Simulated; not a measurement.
# By hand: formation energy of the neutral B_P + P_B in BP (zinc blende, F-43m)

Subject: the formation energy of the neutral B_P + P_B in BP (zinc blende, F-43m). Reaction: 32 BP (zinc blende) → cell A.

A: a supercell of 64 sites of BP (zinc blende, F-43m) with B on a P site (3 B at 1.80 Å and 1 P at 1.92 Å); P on a B site (1 B at 1.92 Å and 3 P at 2.19 Å); the closest two of these centres are 1.9 Å apart; spin state with PBE: run without spin.

The program with PAW potentials; structures come from PBE relaxations, nuclei static, no net charge. The program runs with its default PAW set. Other levels take these structures. The lattices are those relaxed with PBE, so at other levels the solids can be strained, which adds to the spread. Larger cells are relaxed from a start prepared with the learned potential CHGNet, on a coarser mesh till forces fall under 0.03 eV/Å, which some starts already meet. A dispersion term (D3(BJ), or D4 for r2SCAN) was computed beside these levels and is taken off wherever the name lacks it. Mesh and cell size may move defect energies by 0.1 eV or more. Cell A has symmetry R3m within 0.02 Å and got no random move, so less symmetric positions, which may lie lower, weren't tried.

Total energies of the cells in eV, at zero smearing width. They compare only within one column; the weights balance every element.

| cell | atoms | weight | PBE | RPBE |
|---|---|---|---|---|
| A: BP:B_P + P_B | 64 | +1 | -29195.87998 | -29333.65473 |
| BP (zinc blende) | 64 | −1 | -29198.31033 | -29336.09036 |

PBE: (-29195.87998) − (-29198.31033) = 2.430 eV.

RPBE: (-29333.65473) − (-29336.09036) = 2.436 eV.
